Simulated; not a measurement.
Surface: alpha-Al2O3(0001), fully hydroxylated, (sqrt3 x sqrt3)R30 cell, 3 oxygen layers, lowest OH layer fixed; cell 8.3 x 8.3 Å at 120°; about 4 Å thick over the host's atoms, 18 atoms held. All values below come from PBE-D3(BJ) (plane waves to 420 eV, PAW). k mesh 1 x 1 x 1. The slab states were run without spin polarisation. A thicker slab, a larger cell or a denser mesh can move such energies by a tenth of an eV or more. No zero-point or entropy terms are included. Each state was relaxed from one prepared geometry.

One GeCl4 a cell is brought to alpha-Al2O3(0001). Relaxed result near the molecule:

```csv
atom,x (Å),y (Å),z (Å)
H(48),1.013,0.699,6.996
H(51),-3.582,4.359,7.049
H(53),-1.294,0.498,7.061
H(54),-1.476,4.830,6.983
Ge(a0),-2.148,2.748,10.068
Cl(a1),-2.275,4.797,9.428
Cl(a2),-0.336,1.882,9.329
Cl(a3),-3.833,1.676,9.357
Cl(a4),-2.091,2.726,12.206
```

Question: What is the adsorption energy against the free GeCl4 and the slab before, and how much of it is dispersion?

Answer: -0.48 eV (negative: bound); the D3 term gives -0.51 eV of it. Its closest contacts to the rest of the cell: Cl(a1)...H(54) 2.57 Å, Cl(a1)...H(51) 2.75 Å, Cl(a2)...H(53) 2.82 Å.
